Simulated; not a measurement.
**A series of runs on the (101) slab of AlP (cut from a parent of space group no. 216; 16 atoms in the cell)**

```yaml
crystal:
  lattice:
    - [5.47297, 0.00000, 0.00000]
    - [0.00000, 7.73995, 0.00000]
    - [0.00000, 0.00000, 17.80500]
  atoms:
    - { symbol: Al, position: [0.00444, 0.62684, 0.44925] }
    - { symbol: Al, position: [0.50791, 0.37006, 0.33812] }
    - { symbol: Al, position: [0.98051, 0.11929, 0.44170] }
    - { symbol: Al, position: [0.50368, 0.87374, 0.33669] }
    - { symbol: Al, position: [0.99536, 0.12732, 0.65342] }
    - { symbol: Al, position: [0.50723, 0.87362, 0.55370] }
    - { symbol: Al, position: [0.97949, 0.61430, 0.66297] }
    - { symbol: Al, position: [0.47712, 0.37078, 0.55261] }
    - { symbol: P, position: [0.26935, 0.14230, 0.34067] }
    - { symbol: P, position: [0.74245, 0.37481, 0.44794] }
    - { symbol: P, position: [0.24463, 0.61862, 0.33390] }
    - { symbol: P, position: [0.74407, 0.88122, 0.45065] }
    - { symbol: P, position: [0.28051, 0.62796, 0.55474] }
    - { symbol: P, position: [0.76186, 0.85870, 0.66917] }
    - { symbol: P, position: [0.25271, 0.13061, 0.55140] }
    - { symbol: P, position: [0.74868, 0.38984, 0.66306] }
```

Base run A: PBE, PAW files, self-consistent single point.

Its settings: kpoints.mp_grid.grid = 5 4 1; hamiltonian.xc = pbe; hamiltonian.pseudopotentials = {kind: paw} (the program's default PAW files); scf.occupations.method = methfessel_paxton; scf.occupations.width = 0.2 eV.

The starting cell comes from a database of computed structures (which also holds hypothetical and non-ambient phases and stackings), without a prior relaxation at this level. The slab is cut from that crystal, and its faces are unrelaxed. Its atoms were displaced at random. Spin polarisation is off, though cut faces can carry moments; a gap of a slab can lie between surface states. In the base run, forces exceed 1 eV/Å.

Run A gave: largest force (eV/Å) 2.771; gap on the mesh (eV) 0.958.

Runs:
- B: hamiltonian.xc: pbe → lda [LDA (PW92)]
- C: hamiltonian.xc: pbe → pbesol [PBEsol]
- D: hamiltonian.xc: pbe → rpbe [RPBE]
- E: hamiltonian.xc: pbe → revpbe [revPBE]
- F: hamiltonian.xc: pbe → blyp [BLYP]
- G: hamiltonian.xc: pbe → r2scan [r2SCAN]

### Question
What does run C change against A?

### Answer
The largest force goes from 2.771 to 2.695 eV/Å and the gap on the mesh goes from 0.958 to 0.941 eV.

### Question
What does run D change against A?

### Answer
The largest force goes from 2.771 to 2.866 eV/Å and the gap on the mesh goes from 0.958 to 0.994 eV.

### Question
What does run F change against A?

### Answer
The largest force goes from 2.771 to 2.801 eV/Å and the gap on the mesh goes from 0.958 to 0.931 eV.

```csv
run,largest force (eV/Å),gap on the mesh (eV)
A,2.771,0.958
B,2.573,0.903
C,2.695,0.941
D,2.866,0.994
E,2.843,0.988
F,2.801,0.931
G,2.796,1.187
```

Keys are those of the program.
